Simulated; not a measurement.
Starting geometry of a relaxation of a model of amorphous Si24O48Ag3, as a machine-learned potential (CHGNet) left it. It is a model cell: composition and starting density were chosen by hand, and all elements were melted together.

```
AgO16Si8
1.0
   10.44480     0.00000     0.00000
    0.00000    10.44480     0.00000
    0.00000     0.00000    10.44480
Si O Ag
24 48 3
Direct
  0.82587   0.28655   0.96110
  0.95813   0.75772   0.54875
  0.38127   0.63058   0.92573
  0.00421   0.81146   0.17811
  0.97600   0.34034   0.22150
  0.00051   0.33082   0.72110
  0.45320   0.13273   0.81777
  0.41297   0.47198   0.41926
  0.52080   0.62504   0.17885
  0.27327   0.91719   0.90115
  0.29163   0.32544   0.63048
  0.98219   0.90305   0.96009
  0.46398   0.93552   0.40779
  0.18793   0.85738   0.41238
  0.27200   0.30666   0.21350
  0.88139   0.60106   0.33026
  0.27190   0.12157   0.42167
  0.87168   0.22706   0.47883
  0.74784   0.95511   0.43193
  0.65311   0.52741   0.94222
  0.71005   0.01393   0.91844
  0.62140   0.90516   0.18744
  0.82894   0.58704   0.72450
  0.69190   0.47278   0.48942
  0.63772   0.94081   0.03652
  0.34394   0.83084   0.41917
  0.28468   0.16272   0.27240
  0.55099   0.41276   0.46496
  0.49181   0.96335   0.25443
  0.33513   0.77536   0.87224
  0.60339   0.90556   0.47663
  0.60739   0.75227   0.19931
  0.33831   0.46267   0.56338
  0.94663   0.24323   0.34148
  0.62458   0.53345   0.09786
  0.98020   0.95650   0.11300
  0.90757   0.71993   0.69215
  0.73497   0.55893   0.36461
  0.94457   0.27563   0.85796
  0.93672   0.47297   0.71207
  0.74301   0.95595   0.27395
  0.52263   0.57847   0.87175
  0.78193   0.34934   0.49942
  0.96153   0.48963   0.26032
  0.12830   0.80603   0.27371
  0.10868   0.79958   0.53536
  0.78420   0.09860   0.48022
  0.88793   0.73133   0.24419
  0.16207   0.01094   0.42376
  0.70604   0.37917   0.91751
  0.12126   0.32219   0.17114
  0.27523   0.52953   0.88066
  0.36489   0.33446   0.09479
  0.23281   0.23493   0.51814
  0.77061   0.60717   0.86985
  0.15955   0.34490   0.72172
  0.76327   0.14670   0.97887
  0.60202   0.05293   0.80691
  0.41019   0.06717   0.47112
  0.85927   0.86294   0.48940
  0.39926   0.64918   0.08268
  0.46296   0.58735   0.32086
  0.84539   0.93345   0.88506
  0.71239   0.55678   0.62195
  0.40731   0.24572   0.70815
  0.96527   0.23181   0.60526
  0.95221   0.62535   0.46623
  0.87886   0.32168   0.10182
  0.11314   0.93028   0.87680
  0.34422   0.01692   0.80100
  0.00259   0.75298   0.02431
  0.30654   0.40274   0.33054
  0.24779   0.31150   0.92449
  0.50472   0.20953   0.02106
  0.09449   0.58652   0.94354
```

These are PBE, scalar-relativistic without spin-orbit coupling (plane waves to 420 eV, PAW) values and carry that method's errors. Sampling: the zone centre alone; Fermi-Dirac width 0.02 eV; collinear spin, started from a total moment of 1 μB (at the end a net moment of 1.0 μB). The cell is held.

Neighbours within Si-Si 2.60 Å, Si-O 1.92 Å, Si-Ag 2.82 Å, O-O 1.58 Å, O-Ag 2.53 Å, Ag-Ag 3.19 Å count as bonded. Two cations that share two anions don't count as bonded, nor two that share one unless they lie closer than Si-Si 2.38 Å, Si-Ag 2.74 Å, Ag-Ag 3.10 Å.

Task: What does the relaxation do?

Result: The energy falls by 11 meV/atom in 16 steps, and the largest force component goes from 1.46 to 0.027 eV/Å. Self-consistency was reached. Stress components of up to 3.5 GPa stay. Mean coordination at one set of cut-offs (metal atoms count anions alone where O, N, F or Cl are present): Si 3.96 to 3.96, O 2.08 to 2.06, Ag 2.00 to 1.67. A later run seeded with moments kept them.

Task: Which 6 atoms move most, and how (Å, apart from the cell's own change and a common shift)?

Result: 
| atom | dx | dy | dz |
|---|---|---|---|
| O53 | 0.41 | 0.37 | 0.51 |
| Ag74 | -0.46 | 0.15 | -0.06 |
| O72 | -0.22 | 0.20 | 0.27 |
| Ag73 | -0.20 | -0.15 | 0.23 |
| Si15 | 0.12 | 0.27 | 0.15 |
| O51 | 0.16 | 0.26 | -0.07 |
